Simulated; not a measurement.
Consider O vacancy in Li2ZrO3 (C2/c), charge state +2. The step: one O atom jumps into the vacancy from a nearby O site; the atom moves 2.89 Å along (-0.02, 0.13, 0.47) of the unit cell; the moving atom starts with neighbours Li at 2.04, Li at 2.10, Li at 2.17, Li at 2.39; Zr at 2.13, Zr at 2.14 Å and ends with Li at 2.00, Li at 2.15, Li at 2.53; Zr at 2.04, Zr at 2.15 Å. DFT values are from the program (plane-wave PAW, 420 eV unless said) in a cell of 96 host sites, spin-restricted, static, with no finite-size correction. The charge state is imposed; whether it is stable for some Fermi level was not computed. Forms of the defect that were not tried may lie lower. For the PBE band: the saddle point's order was not checked.

```json
[
 {"Level": "CHGNet universal potential (has no charge state), its own band", "Forward barrier (eV)": "0.90", "Cost of the band or of the saddle's single point": "-"},
 {"Level": "PBE, the Γ point alone, band relaxed", "Forward barrier (eV)": "1.13", "Cost of the band or of the saddle's single point": "very roughly 27 core-minutes"},
 {"Level": "PBE, a 2×2×2 k-point mesh shifted by half a step, same geometries", "Forward barrier (eV)": "1.15", "Cost of the band or of the saddle's single point": "roughly 4 core-minutes"}
]
```

The program is a quantum-chemistry and plane-wave code.
